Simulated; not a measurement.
Starting structure for the (100) surface of zinc-blende InAs in its 1x1 cell (cut with top plane In, bottom plane In), relaxed from an ideal cut (the real face may reconstruct), outermost plane spacing 1.55 Å in the ideal cut (one of several cuts of this face), with 1 In a cell over the bulk's ratio.

```
CELL_PARAMETERS angstrom
      4.37394     0.00000     0.00000
      0.00000     4.37394     0.00000
      0.00000     0.00000    28.50000
ATOMIC_POSITIONS crystal
  In 0.50000 0.50000 0.28296
  As 0.50000 0.00000 0.33722
  In 0.00000 0.00000 0.39148
  As 0.00000 0.50000 0.44574
  In 0.50000 0.50000 0.50000
  As 0.50000 0.00000 0.55426
  In 0.00000 0.00000 0.60852
  As 0.00000 0.50000 0.66278
  In 0.50000 0.50000 0.71704
```

All values below come from PBE (plane waves to 420 eV, PAW).

Slab: 9 atoms, As4In5, 12.4 Å thick at the start; k 6x6x1, smearing 0.025 eV, dipole-corrected; all atoms relaxed; start symmetry kept, larger cells not searched; spin-polarised from one start with parallel moments (other orders not tried), no spin-orbit, no U.

Which atoms move most when this structure relaxes, how far, and what energy is gained?

the energy falls by 0.073 eV. The run ends with a moment of 0.6 μB a cell, a value that depends on the mesh. Moves over a fifth of the largest (Å, atoms counted from 1):

| atom | Δx | Δy | Δz |
|---|---|---|---|
| In1 | 0.00 | 0.00 | -0.15 |
| In9 | 0.00 | 0.00 | 0.15 |

Path of the relaxation:

```json
[
 {"step": "1", "E − E_final (eV)": "0.073"},
 {"step": "2", "E − E_final (eV)": "0.018"},
 {"step": "3", "E − E_final (eV)": "0.000"},
 {"step": "4", "E − E_final (eV)": "0.000"}
]
```
